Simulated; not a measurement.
Step 4 of a relaxation of a melt-quenched model of amorphous Al28O45Sb2. It is a model cell: composition and starting density were chosen by hand, and all elements were melted together.

```xyz
75
Lattice="9.4239 -0.0092 0.4028 -0.0092 9.5101 0.0055 0.4028 0.0055 9.5046" Properties=species:S:1:pos:R:3 pbc="T T T"
Al     1.0453     0.9634     5.8250
Al     9.0220     3.3882     7.4888
Al     4.3878     5.1836     8.4614
Al     8.6818     2.5920     4.3001
Al     4.1993     2.3837     6.8772
Al     9.1612     8.0261     6.7099
Al     6.3487     3.0635     8.9519
Al     5.0789     4.8362     1.8574
Al     4.2339     6.4898     4.4855
Al     6.3102     0.3623     0.3406
Al     8.3261     4.1953     1.3749
Al     6.7100     4.8520     4.0416
Al     2.1843     4.9219     6.2088
Al     7.0605     0.9978     6.5692
Al     1.9560     4.8494     2.6746
Al     6.5927     7.6948     8.4507
Al     0.7142     7.9132     3.1911
Al     9.2454     5.3699     5.4740
Al     4.3701     9.3408     5.0552
Al     6.3904     6.5690     6.1394
Al     7.3641     7.1001     1.8783
Al     3.7305     3.4456     3.9934
Al     3.4783     9.1112     2.4957
Al     8.2898     0.3964     2.0675
Al     5.9451     1.6257     3.5168
Al     0.6745     1.7926     9.0133
Al     3.7771     1.1093     9.5262
Al     1.4474     1.6602     2.5187
O      2.7576     5.2614     7.8854
O      8.5545     8.2409     2.6827
O      1.3460     4.8082     4.3619
O      3.3730     1.2636     7.8788
O      5.0494     3.6345     7.8708
O      2.9133     6.5193     5.7010
O      7.6912     6.0411     4.9379
O      3.2824     3.4164     5.7154
O      9.2034     3.3497     9.3885
O      1.7012     1.5427     0.6383
O      9.1101     1.8066     2.6304
O      8.8026     0.1993     6.3697
O      2.6056     3.0278     2.7128
O      3.8318     9.1287     0.8227
O      0.9732     8.0784     7.5487
O      5.4980     1.7556     9.7485
O      0.8897     1.8563     4.3429
O      5.3977     5.3223     5.2369
O      6.4976     8.0089     0.6442
O      5.4550     3.3694     3.3751
O      6.5253     9.4258     8.0615
O      3.8629     5.1848     0.6845
O      3.7196     5.1738     3.2699
O      1.7166     9.3603     2.7803
O      7.4307     2.4258     7.6990
O      6.4291     4.1013     0.8054
O      0.8938     4.4523     1.2375
O      6.1957     6.0094     2.6872
O      6.5546     0.6740     2.1632
O      7.7630     7.1340     7.2458
O      8.3335     0.6105     0.3141
O      4.2793     0.9330     3.5856
O      7.2994     1.4866     4.6683
O      0.4569     5.0227     6.7687
O      5.2479     1.2380     5.9707
O      2.6191     9.3663     5.7559
O      5.3787     7.9635     5.6197
O      8.4029     5.9921     0.9882
O      5.5096     6.4298     7.8693
O      8.4682     3.6684     5.7209
O      8.0333     3.9681     3.1780
O      1.5209     6.6388     2.2807
O      0.8722     2.0565     7.2044
O      0.3894     7.3347     4.8216
O      3.9716     7.9700     3.6367
Sb     1.0371     6.1907     0.2523
Sb     2.8524     7.9856     7.1410
```

Method: PBE, scalar-relativistic without spin-orbit coupling (plane waves to 420 eV, PAW). Sampling: the zone centre alone; Fermi-Dirac width 0.02 eV; no spin polarisation.

Predict the force on each atom.


```json
[
 {"atom": "Al1", "Fx": "0.26", "Fy": "0.13", "Fz": "0.06"},
 {"atom": "Al2", "Fx": "0.06", "Fy": "0.03", "Fz": "-0.14"},
 {"atom": "Al3", "Fx": "-0.02", "Fy": "0.01", "Fz": "-0.04"},
 {"atom": "Al4", "Fx": "0.09", "Fy": "0.06", "Fz": "0.00"},
 {"atom": "Al5", "Fx": "0.06", "Fy": "0.22", "Fz": "0.08"},
 {"atom": "Al6", "Fx": "0.01", "Fy": "-0.14", "Fz": "0.01"},
 {"atom": "Al7", "Fx": "-0.12", "Fy": "0.13", "Fz": "-0.02"},
 {"atom": "Al8", "Fx": "0.05", "Fy": "-0.04", "Fz": "-0.08"},
 {"atom": "Al9", "Fx": "-0.11", "Fy": "-0.03", "Fz": "0.13"},
 {"atom": "Al10", "Fx": "-0.13", "Fy": "0.04", "Fz": "0.08"},
 {"atom": "Al11", "Fx": "-0.07", "Fy": "0.05", "Fz": "0.15"},
 {"atom": "Al12", "Fx": "0.07", "Fy": "-0.17", "Fz": "0.10"},
 {"atom": "Al13", "Fx": "0.07", "Fy": "-0.10", "Fz": "-0.29"},
 {"atom": "Al14", "Fx": "0.08", "Fy": "0.06", "Fz": "0.01"},
 {"atom": "Al15", "Fx": "-0.06", "Fy": "0.16", "Fz": "0.08"},
 {"atom": "Al16", "Fx": "-0.04", "Fy": "-0.01", "Fz": "-0.13"},
 {"atom": "Al17", "Fx": "0.03", "Fy": "-0.14", "Fz": "-0.07"},
 {"atom": "Al18", "Fx": "0.07", "Fy": "-0.14", "Fz": "-0.05"},
 {"atom": "Al19", "Fx": "0.08", "Fy": "-0.23", "Fz": "-0.04"},
 {"atom": "Al20", "Fx": "-0.07", "Fy": "-0.10", "Fz": "-0.01"},
 {"atom": "Al21", "Fx": "-0.05", "Fy": "-0.07", "Fz": "0.01"},
 {"atom": "Al22", "Fx": "0.06", "Fy": "0.06", "Fz": "0.01"},
 {"atom": "Al23", "Fx": "-0.06", "Fy": "-0.13", "Fz": "-0.27"},
 {"atom": "Al24", "Fx": "-0.02", "Fy": "-0.05", "Fz": "0.04"},
 {"atom": "Al25", "Fx": "0.11", "Fy": "0.05", "Fz": "-0.11"},
 {"atom": "Al26", "Fx": "0.09", "Fy": "-0.08", "Fz": "-0.04"},
 {"atom": "Al27", "Fx": "-0.06", "Fy": "-0.02", "Fz": "0.03"},
 {"atom": "Al28", "Fx": "-0.02", "Fy": "0.03", "Fz": "0.12"},
 {"atom": "O29", "Fx": "0.00", "Fy": "-0.24", "Fz": "0.29"},
 {"atom": "O30", "Fx": "0.01", "Fy": "0.03", "Fz": "0.03"},
 {"atom": "O31", "Fx": "0.04", "Fy": "-0.06", "Fz": "-0.02"},
 {"atom": "O32", "Fx": "-0.02", "Fy": "0.09", "Fz": "-0.03"},
 {"atom": "O33", "Fx": "0.04", "Fy": "0.08", "Fz": "0.03"},
 {"atom": "O34", "Fx": "-0.02", "Fy": "-0.11", "Fz": "-0.22"},
 {"atom": "O35", "Fx": "-0.09", "Fy": "0.03", "Fz": "0.02"},
 {"atom": "O36", "Fx": "-0.05", "Fy": "-0.06", "Fz": "-0.06"},
 {"atom": "O37", "Fx": "-0.05", "Fy": "-0.01", "Fz": "-0.05"},
 {"atom": "O38", "Fx": "-0.05", "Fy": "0.00", "Fz": "-0.18"},
 {"atom": "O39", "Fx": "0.12", "Fy": "0.05", "Fz": "0.03"},
 {"atom": "O40", "Fx": "-0.18", "Fy": "-0.05", "Fz": "0.05"},
 {"atom": "O41", "Fx": "-0.10", "Fy": "-0.11", "Fz": "-0.05"},
 {"atom": "O42", "Fx": "-0.03", "Fy": "-0.01", "Fz": "0.08"},
 {"atom": "O43", "Fx": "-0.49", "Fy": "0.09", "Fz": "-0.03"},
 {"atom": "O44", "Fx": "0.05", "Fy": "-0.11", "Fz": "0.01"},
 {"atom": "O45", "Fx": "0.01", "Fy": "-0.02", "Fz": "-0.14"},
 {"atom": "O46", "Fx": "0.05", "Fy": "0.07", "Fz": "0.02"},
 {"atom": "O47", "Fx": "-0.02", "Fy": "0.05", "Fz": "0.03"},
 {"atom": "O48", "Fx": "0.01", "Fy": "0.11", "Fz": "0.07"},
 {"atom": "O49", "Fx": "0.07", "Fy": "0.00", "Fz": "-0.06"},
 {"atom": "O50", "Fx": "-0.03", "Fy": "0.04", "Fz": "0.00"},
 {"atom": "O51", "Fx": "-0.03", "Fy": "-0.06", "Fz": "0.06"},
 {"atom": "O52", "Fx": "-0.01", "Fy": "0.11", "Fz": "0.10"},
 {"atom": "O53", "Fx": "0.06", "Fy": "-0.05", "Fz": "-0.06"},
 {"atom": "O54", "Fx": "0.08", "Fy": "0.01", "Fz": "0.01"},
 {"atom": "O55", "Fx": "-0.11", "Fy": "-0.15", "Fz": "0.05"},
 {"atom": "O56", "Fx": "-0.02", "Fy": "0.13", "Fz": "-0.08"},
 {"atom": "O57", "Fx": "0.02", "Fy": "0.05", "Fz": "0.01"},
 {"atom": "O58", "Fx": "-0.07", "Fy": "0.05", "Fz": "0.10"},
 {"atom": "O59", "Fx": "0.06", "Fy": "0.05", "Fz": "-0.06"},
 {"atom": "O60", "Fx": "-0.06", "Fy": "0.13", "Fz": "0.00"},
 {"atom": "O61", "Fx": "-0.07", "Fy": "-0.08", "Fz": "0.05"},
 {"atom": "O62", "Fx": "-0.18", "Fy": "0.00", "Fz": "0.04"},
 {"atom": "O63", "Fx": "-0.07", "Fy": "-0.08", "Fz": "0.00"},
 {"atom": "O64", "Fx": "-0.56", "Fy": "1.34", "Fz": "-1.39"},
 {"atom": "O65", "Fx": "0.08", "Fy": "0.03", "Fz": "0.00"},
 {"atom": "O66", "Fx": "0.04", "Fy": "-0.09", "Fz": "0.04"},
 {"atom": "O67", "Fx": "0.03", "Fy": "-0.10", "Fz": "-0.04"},
 {"atom": "O68", "Fx": "-0.03", "Fy": "-0.04", "Fz": "-0.01"},
 {"atom": "O69", "Fx": "-0.04", "Fy": "0.03", "Fz": "-0.13"},
 {"atom": "O70", "Fx": "-0.02", "Fy": "-0.03", "Fz": "-0.15"},
 {"atom": "O71", "Fx": "-0.05", "Fy": "-0.03", "Fz": "0.15"},
 {"atom": "O72", "Fx": "-0.02", "Fy": "0.16", "Fz": "0.04"},
 {"atom": "O73", "Fx": "0.11", "Fy": "0.08", "Fz": "0.09"},
 {"atom": "Sb74", "Fx": "0.22", "Fy": "0.09", "Fz": "0.00"},
 {"atom": "Sb75", "Fx": "1.01", "Fy": "-0.97", "Fz": "1.72"}
]
```
(forces in eV/Å)
